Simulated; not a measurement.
A structure of CuGa(Se,Te)2 alloy cell Cu4Ga4SeTe7 (chalcopyrite start) off equilibrium:

```xyz
16
Lattice="6.0263 0.0000 0.0019 0.0000 6.0263 0.0000 0.0038 0.0000 12.0205" Properties=species:S:1:pos:R:3 pbc="T T T"
Cu     0.0010     0.0005     0.0536
Cu     2.9498     3.0816     5.8964
Cu     0.0662     3.0816     3.1199
Cu     3.0150     0.0005     8.9627
Ga     0.0879    -0.0758     5.8817
Ga     3.0161     3.0127     0.0458
Ga     2.9281    -0.0758     3.1346
Ga    -0.0001     3.0127     8.9705
Te     1.5964     1.5125     7.4286
Te     4.5964     4.5241     1.5914
Te     4.5231     1.4054    10.5194
Se     1.5080     4.4482     4.5082
Te     1.4196     1.5125     1.5878
Te     4.4459     4.5241     7.4269
Te     4.5212     1.5771     4.5091
Te     1.5099     4.6159    10.5184
```

Computed with PBE (plane waves to 420 eV, PAW). Scalar-relativistic, without spin–orbit coupling. Its k-point mesh 4×4×2, Fermi–Dirac width 0.01 eV.

Task: What forces act on the atoms (eV/Å, in the order given), and what is the pressure?

Result: 
```json
[
 {"atom": "Cu1", "Fx": "-0.028", "Fy": "0.038", "Fz": "-0.015"},
 {"atom": "Cu2", "Fx": "0.029", "Fy": "-0.021", "Fz": "0.098"},
 {"atom": "Cu3", "Fx": "-0.029", "Fy": "-0.021", "Fz": "-0.098"},
 {"atom": "Cu4", "Fx": "0.028", "Fy": "0.038", "Fz": "0.015"},
 {"atom": "Ga5", "Fx": "-0.187", "Fy": "0.132", "Fz": "0.291"},
 {"atom": "Ga6", "Fx": "0.093", "Fy": "-0.074", "Fz": "-0.074"},
 {"atom": "Ga7", "Fx": "0.187", "Fy": "0.132", "Fz": "-0.291"},
 {"atom": "Ga8", "Fx": "-0.093", "Fy": "-0.074", "Fz": "0.074"},
 {"atom": "Te9", "Fx": "0.012", "Fy": "-0.052", "Fz": "0.049"},
 {"atom": "Te10", "Fx": "-0.112", "Fy": "0.018", "Fz": "-0.057"},
 {"atom": "Te11", "Fx": "0.000", "Fy": "0.141", "Fz": "0.000"},
 {"atom": "Se12", "Fx": "0.000", "Fy": "0.027", "Fz": "0.000"},
 {"atom": "Te13", "Fx": "-0.012", "Fy": "-0.052", "Fz": "-0.049"},
 {"atom": "Te14", "Fx": "0.112", "Fy": "0.018", "Fz": "0.057"},
 {"atom": "Te15", "Fx": "0.000", "Fy": "-0.152", "Fz": "0.000"},
 {"atom": "Te16", "Fx": "0.000", "Fy": "-0.099", "Fz": "0.000"}
]
```

Pressure: 0.42 GPa.
